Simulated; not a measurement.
Base system: TiS2 in the CdI2 type structure (space group P-3m1, No. 164; layered, stacked along the Cartesian z axis; relaxed with 0.1 eV smearing).

```xyz
3
Lattice="3.2972 0.0000 0.0000 -1.6486 2.8555 0.0000 0.0000 0.0000 5.3370" Properties=species:S:1:pos:R:3 pbc="T T T"
Ti     0.0000     0.0000     0.0000
S      0.0000     1.9036     1.4359
S      1.6486     0.9518     3.9011
```

Cartesian axes are those of the cell as printed.

All numbers come from PBEsol-D3(BJ) (PAW, scalar-relativistic without spin-orbit coupling).

It is then changed as follows: uniaxial stress, 0.5 GPa tension along z, with the cell and atoms free to relax against it.

**Question.** What happens to the strain response?

**Answer.** The strain response (xx, yy, zz) is (−0.05, −0.05, +0.56) %.

**Question.** Predict the new energy relative to the base.

**Answer.** The energy stays essentially unchanged.

Beyond what the load breaks, stability against distortions was not tested. All final runs are without spin polarisation.
